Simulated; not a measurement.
The structure below was relaxed with Kohn–Sham DFT with the PBE functional, run with PAW and 420 eV plane waves, spin-orbit coupling left out, at pressure 0.3 GPa.

Space group Pm-3m (No. 221); a = 2.623 Å, b = 2.623 Å, c = 2.623 Å, α = 90.00°, β = 90.00°, γ = 90.00°

```tsv
atom	site	symmetry	x	y	z
Pt	1a	m-3m	0.0000	0.0000	0.0000
```

**Question.** Write out a cell with all atoms.

**Answer.** 
```xyz
1
Lattice="2.6227 0.0000 0.0000 0.0000 2.6227 0.0000 0.0000 0.0000 2.6227" Properties=species:S:1:pos:R:3 pbc="T T T"
Pt     0.0000     0.0000     0.0000
```
This is the conventional cell.

Load acts through the strain it causes; cell and atoms are relaxed under it. No phonon test of stability was made. All final runs are without spin polarisation. The cell was made from Pt in the simple cubic structure (space group Pm-3m, No. 221; a hypothetical phase, not in the database extracts checked) by this change: pressure 0.3 GPa.
